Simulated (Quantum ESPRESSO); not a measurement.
Short convergence ladders for Bi2Se3 (R3m, 5 atoms in the cell)

```
Bi2Se3
1.0
    9.66929    -2.08035     0.00000
    9.66929     2.08035     0.00000
    9.22170     0.00000     3.57537
Bi Se
2 3
Cartesian
 11.50228   0.00000   1.43993
 17.10761   0.00000   2.14164
  0.00000   0.00000   0.00000
  6.05478   0.00000   0.75798
 22.50550   0.00000   2.81739
```

Base method: PBE, GBRV 1.5 ultrasoft (PBE) pseudopotentials (plane waves; Quantum ESPRESSO).

Base settings: ecutwfc = 40 Ry; ecutrho = 200 Ry; occupations = smearing; smearing = fermi-dirac; degauss = 0.00147 Ry; potentials = {Bi: bi_pbe_v1.uspp.F.UPF, Se: se_pbe_v1.uspp.F.UPF}; K_POINTS = automatic 3 3 3 0 0 0; conv_thr = 1e-11 Ry; mixing_beta = 0.4.

The count of work is k-points × plane waves × bands × iterations; it is no time. Core times come from one kind of shared machine, to one figure; runs under 30 s give none.

**The k-point mesh**

The second cell is the first with its lattice scaled by 0.98.

Only quantities that move along the ladder and can be compared are tabulated.

| K_POINTS | free energy less the last step's (meV/atom) | energy of the compressed cell less the first (meV/atom) | pressure (GPa) | largest difference of a force vector from the last step's (eV/Å) | gap on the mesh (eV) | count of work / last | core time / last (rough) |
|---|---|---|---|---|---|---|---|
| automatic 2 2 2 0 0 0 | 180.32 | 64.41 | 3.47 | 0.783 | 0.236 | 0.068 | 0.07 |
| automatic 3 3 3 0 0 0 | 2.44 | 42.30 | 1.57 | 0.160 | 0.308 | 0.10 | 0.10 |
| automatic 5 5 5 0 0 0 | -1.09 | 42.67 | 1.61 | 0.050 | 0.299 | 0.42 | 0.4 |
| automatic 7 7 7 0 0 0 | 0.00 | 43.40 | 1.67 | 0.000 | 0.291 | 1.0 | 1 |

Coarsest K_POINTS that holds the free energy within 5 meV/atom of the last step, with all finer ones: automatic 3 3 3 0 0 0, at 0.10 of the last step's count of work and about 0.10 of the last step's time; the step before is off by 180 meV/atom.

State of the energy of the compressed cell less the first at the end of the ladder: still drifting one way, by 1.1 meV/atom over the last two steps, so the last step is no safe reference.

Coarsest K_POINTS that holds the forces within 0.02 eV/Å: not settled: the last two steps still differ by 0.050 eV/Å, over half the tolerance, so the ladder does not show it.

**The SCF threshold**

The mesh stays at the base's, so the ladder's end is converged at best in this setting alone.

Only quantities that move along the ladder and can be compared are tabulated; the gap is left out on so coarse a mesh.

| conv_thr | free energy less the last step's (meV/atom) | pressure (GPa) | largest difference of a force vector from the last step's (eV/Å) | count of work / last |
|---|---|---|---|---|
| 0.0073 Ry | 1.29 | -2.69 | 0.712 | 0.29 |
| 7.3e-05 Ry | 0.07 | 0.43 | 0.262 | 0.47 |
| 7.3e-07 Ry | 0.00 | 1.59 | 0.008 | 0.65 |
| 1e-11 Ry | 0.00 | 1.57 | 0.000 | 0.88 |
| 7.3e-14 Ry | 0.00 | 1.57 | 0.000 | 1.0 |

Coarsest conv_thr that holds the free energy within 0.5 meV/atom of the last step, with all finer ones: 7.3e-05 Ry; the step before is off by 1.3 meV/atom.

Coarsest conv_thr that holds the pressure within 1 GPa of the last step, with all finer ones: 7.3e-07 Ry; the step before is off by 1.1 GPa.

Coarsest conv_thr that holds the forces within 0.01 eV/Å of the last step, with all finer ones: 7.3e-07 Ry; the step before is off by 0.26 eV/Å.

**The width of Fermi-Dirac smearing**

The mesh stays at the base's, so the ladder's end is converged at best in this setting alone.

Narrow widths need finer meshes than wide ones, so the last steps can hold mesh noise.

Only quantities that move along the ladder and can be compared are tabulated; pressure and forces are left out, as mesh noise rules them at narrow widths.

| degauss | free energy less the last step's (meV/atom) | energy extrapolated to zero width less the last step's (meV/atom) |
|---|---|---|
| 0.073499 Ry | -630.03 | 149.23 |
| 0.036749 Ry | -94.05 | 44.99 |
| 0.0147 Ry | -4.93 | 2.73 |
| 0.0073499 Ry | 0.00 | 0.00 |

Widest degauss that holds the energy extrapolated to zero width within 2 meV/atom: not settled: the last two steps still differ by 2.7 meV/atom, over half the tolerance, so the ladder does not show it.

Widest degauss that holds the free energy within 2 meV/atom: not settled: the last two steps still differ by 4.9 meV/atom, over half the tolerance, so the ladder does not show it.

On the base run: the starting cell has typed, rounded lattice constants, without a prior relaxation at this level. Its lattice was rescaled by up to half a per cent. One atom was moved a little off its site on purpose. Spin-orbit coupling is off.

Left out of this page: 1 run of the series stopped by limits of time or memory.
